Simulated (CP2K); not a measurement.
CP2K is run on AuBr (I4_1/amd, 8 atoms in the cell), and the run fails. The aim is a self-consistent single point with DFT PBEsol, GPW, DZVP-MOLOPT-SR-GTH basis, GTH-PBE potentials (GTH_POTENTIALS).

Cell that was meant: a = 6.7440 Å, b = 6.7440 Å, c = 6.7440 Å, α = 118.07°, β = 118.07°, γ = 93.38°.

Part of the input:

```
    &END COORD
    &KIND Au
      BASIS_SET DZVP-MOLOPT-SR-GTH-q11
      POTENTIAL GTH_PBE-q11
    &END KIND
    &KIND Br
      BASIS_SET DZVP-MOLOPT-SR-GTH-q7
```

The program printed (abridged):

```
 GLOBAL| Method name                                                        CP2K
 GLOBAL| Project name                                                        run
 GLOBAL| Run type                                                   ENERGY_FORCE

 *******************************************************************************
 *   ___                                                                       *
 *  /   \                                                                      *
 * [ABORT]                                                                     *
 *  \___/      An invalid potential type <GTH_PBE-q11> was specified for the   *
 *    |                               atomic kind <Au                          *
 *  O/|                                                                        *
 * /| |                                                                        *
 * / \                                                    qs_kind_types.F:2685 *
 *******************************************************************************

 ===== Routine Calling Stack =====

            3 read_qs_kind
            2 create_qs_kind_set
            1 CP2K
Abort(1) on node 0 (rank 0 in comm 0): application called MPI_Abort(MPI_COMM_WORLD, 1) - process 0
```

Q: Read the log: what does the program object to, and what is the fix?

A: The program objects to the potential set for Au: it finds no valid potential type in the name GTH_PBE-q11, which has an underscore where a hyphen belongs. To fix it, write GTH-PBE-q11. The program stopped before any SCF iteration.

The sound input it was made from differs as follows (other fixes are possible):
```diff
-      POTENTIAL GTH_PBE-q11
+      POTENTIAL GTH-PBE-q11
```

With that input, the run converged in 12 iterations: free energy E − TS -5069.3434 eV; top of the valence band (on the code's own zero) 3.16 eV; gap on the k-point mesh 1.66 eV; pressure 3.45 GPa; largest force (vector length) 0.989 eV/Å (DFT PBEsol, GPW, DZVP-MOLOPT-SR-GTH basis, GTH-PBE potentials (GTH_POTENTIALS)).

On the sound input: the starting cell comes from a database of published, mostly measured structures (it also holds non-ambient and calculated ones), without a prior relaxation at this level. Spin-orbit coupling is off. Values carry the incompleteness of an atom-centred basis. The potentials were made for another functional than the one used. With a pressure of about 3 GPa the cell is away from its equilibrium volume at this level.
